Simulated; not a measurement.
Data:

```xyz
9
Lattice="3.6238 0.0000 0.0000 1.8119 3.1383 0.0000 0.0000 0.0000 29.0933" Properties=species:S:1:pos:R:3 pbc="T T T"
S      3.6238     2.0922     7.4938
Sn     0.0000     0.0000     8.9715
S      1.8119     1.0461    10.4481
S      3.6238     2.0922    13.0718
Sn     0.0000     0.0000    14.5466
S      1.8119     1.0461    16.0215
S      3.6238     2.0922    18.6452
Sn     0.0000     0.0000    20.1218
S      1.8119     1.0461    21.5994
```

No spin polarisation.

A single point on SnS2 with a change (3 layers), its geometry relaxed with PBEsol-D3(BJ).

Level of theory: DFT with r2SCAN, PAW potentials and a 500 eV plane-wave cutoff, spin-orbit coupling left out. Γ-centred 11×11×1 mesh, Fermi–Dirac width 0.05 eV. The cell is a slab with vacuum along z.

What is the computed band gap?

1.71 eV.

Estimate the width of the top valence band.

0.53 eV.

Estimate the smallest direct gap.

2.07 eV.

Single points use the geometry relaxed with PBEsol-D3(BJ). Stability against distortions was not tested. The cell was made from SnS₂ in the CdI2 type structure (space group P-3m1, No. 164; layered, stacked along the Cartesian z axis) by this change: a free-standing slab of 3 layers (9 atoms, 3 a layer) is cut normal to the stacking axis, with 15 Å of vacuum and the in-plane cell relaxed.
